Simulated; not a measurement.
Structures of equal composition on the (111)B surface of zinc-blende InAs (As plane on top): 2x2 In adatom at H3; 2x2 In adatom at T4. The slabs share one bottom face, and each structure is named by its start. These are constructed structures in small cells; real faces may alloy, dewet or reconstruct in larger ones, and not all known structures of the face are among them. Slabs of about 15 Å with all that they carry, Fermi-Dirac smearing of 0.025 eV. Bottom of the slabs: H caps. Relaxed from the named starts with such symmetry as they have, on meshes of like density; energies extrapolated to zero smearing; no spin-orbit coupling, no U. Spin-polarised runs, if any, are marked in brackets, and their order is one that fits the cell; the others ran without spin. Where a second, spin-polarised start was run, the lower counts.

Host crystal: zinc-blende InAs, a metal or without a clear band gap (PBE, scalar-relativistic without spin-orbit coupling).

All values below come from PBE (plane waves to 420 eV, PAW).

Problem. Rank these by energy per 1x1 cell (lowest first), as PBE gives it.

Solution. 2x2 In adatom at H3 (0.000 eV, no gap over 0.04 eV on the mesh), 2x2 In adatom at T4 (0.038 eV, no gap over 0.04 eV on the mesh)
